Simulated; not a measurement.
For Sc (Fm-3m, No. 225; start mp-36; another form than the element's usual one), PBEsol (PAW) gives:

| Property | Value |
|---|---|
| lattice parameter a | 4.554 Å |
| bulk modulus | 53.8 GPa |

Q: What does r²SCAN (PAW) give for the same quantities?

A: 
- lattice constant a: 4.650 Å (rises by 2.1 %)
- bulk modulus: 52.3 GPa (shrinks by 2.8 %)

Changes are worked out from the printed values.

Unless a cell is named, each level is at its own relaxed cell (PBEsol 23.60, r²SCAN 25.14 Å³/atom).

Caveats: the bulk modulus is −V dP/dV from two relaxed cells at ±2 % in volume (PBEsol, r²SCAN); the relaxation could not lower the start's symmetry, so the cell can be a saddle point above a distorted one (PBEsol, r²SCAN). The program's density-functional and Hartree–Fock values are scalar-relativistic unless marked +SOC, with PAW data made under PBE.

A start named mp-… is a Materials Project structure, which can be a computed phase never made.
